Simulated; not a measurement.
Structures of equal composition on the (0001) surface of 4H silicon carbide (Si plane on top): (√3x√3)R30° B adatom at H3; (√3x√3)R30° B adatom at T4. The slabs share one bottom face, and each structure is named by its start. These are constructed structures in small cells; real faces may alloy, dewet or reconstruct in larger ones, and not all known structures of the face are among them. Slabs of about 10 Å, Fermi-Dirac smearing of 0.025 eV. Bottom of the slabs: H caps. Relaxed from the named starts with such symmetry as they have, on meshes of like density; energies extrapolated to zero smearing; spin only where a row says so; no spin-orbit coupling, no U. Brackets mark spin-polarised runs, whose order is one that fits the cell. Where a second, spin-polarised start was run, the lower counts.

The numbers are results of HSE06, at the PBE geometry (plane waves to 420 eV, PAW), not measurements.

### Question
Put the candidates in order of energy per 1x1 cell, lowest first, for HSE06, at the PBE geometry.

### Answer
(√3x√3)R30° B adatom at T4 (0.000 eV), (√3x√3)R30° B adatom at H3 (0.627 eV)
